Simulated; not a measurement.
The parent structure is Se (space group P3_121, No. 152; made of chains).

Se is taken in the trigonal space group P3₁21 (No. 152), Pearson symbol hP3. Cell: a = 4.5066 Å, b = 4.5066 Å, c = 4.9888 Å, α = 90.00°, β = 90.00°, γ = 120.00°. Se on 3b is coordinated by 2 Se at 2.373 Å (bent). (Neighbours: up to the widest gap in distance over summed covalent radii, below 1.35, at either atom.)

Calculations: DFT with r2SCAN, PAW potentials and a 500 eV plane-wave cutoff, no spin-orbit coupling, earlier PAW set.

For the base:

| Quantity | Value |
|---|---|
| Width of the top valence band | 1.39 eV |
| Smallest direct gap | 1.55 eV |
| Band gap | 1.33 eV |

Modification: an isotropic linear strain of −1.55 %; the atoms relax in the strained cell.

### Question
What does the calculation give for the width of the top valence band after the change?

### Answer
The width of the top valence band goes up by 0.19 eV to 1.58 eV.

### Question
How does this affect the smallest direct gap?

### Answer
The smallest direct gap rises by 0.10 eV to 1.65 eV.

### Question
Estimate the effect on the band gap.

### Answer
The band gap grows by 0.07 eV, from 1.33 eV to 1.40 eV.

Whether these cells are dynamically stable was not tested. No dispersion term is included, though the crystal is made of layers, chains or molecules, so its spacings can come out too wide.
